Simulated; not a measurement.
# MgTe, response to strain

Take MgTe in the zinc blende structure (space group F-43m, No. 216) as the base.

```
MgTe
1.0
    0.00000     3.25469     3.25469
    3.25469     0.00000     3.25469
    3.25469     3.25469     0.00000
Mg Te
1 1
Direct
  0.00000   0.00000   0.00000
  0.25000   0.25000   0.25000
```

Cartesian axes are those of the cell as printed.

Strains are applied to the cell and any free atomic positions relax; under biaxial strain the out-of-plane vector relaxes too.

Calculations: PBE, PAW, 420 eV (without spin-orbit coupling).

Candidates:
(a) biaxial strain −0.50 %, plane normal [001], relaxed out of plane
(b) biaxial strain −3.00 %, plane normal [001], relaxed out of plane
(c) biaxial strain +2.00 %, plane normal [001], relaxed out of plane
(d) biaxial strain +3.00 %, plane normal [001], relaxed out of plane
(e) biaxial strain −1.50 %, plane normal [001], relaxed out of plane

Notes on the quantities. energy relative to the base: free energy F.

Question: Order them by energy relative to the base, highest first.

Answer: (b) biaxial strain −3.00 %, plane normal [001], relaxed out of plane (+7.3 meV/atom), (d) biaxial strain +3.00 %, plane normal [001], relaxed out of plane (+6.4 meV/atom), (c) biaxial strain +2.00 %, plane normal [001], relaxed out of plane (+2.9 meV/atom), (e) biaxial strain −1.50 %, plane normal [001], relaxed out of plane (+1.8 meV/atom), (a) biaxial strain −0.50 %, plane normal [001], relaxed out of plane (+0.2 meV/atom)

Whether these cells are dynamically stable was not tested.
